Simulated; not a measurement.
A constructed model of the (110) surface of bcc Ta, a pseudomorphic layer of Zr in the host's stacking (bottom of the slab: a bare face, its two planes held)

Method: PBE (plane waves to 420 eV, PAW).

Model: 7-atom slab, 14.9 Å thick at the start, 14x14x1 mesh, Fermi-Dirac 0.1 eV, dipole correction, 2 atoms held, the rest relaxed; start symmetry kept, larger cells not searched; no spin, no spin-orbit, no U. It is one candidate, not shown to be the stable structure of the face.

* **work function of the top face**: 4.30 eV
* **energy released by relaxation** (from a guessed start with the Zr layer too far out; it moved 0.73 Å inward, so the value depends on that start): 0.56 eV
* **cost**: very roughly 8 core-minutes
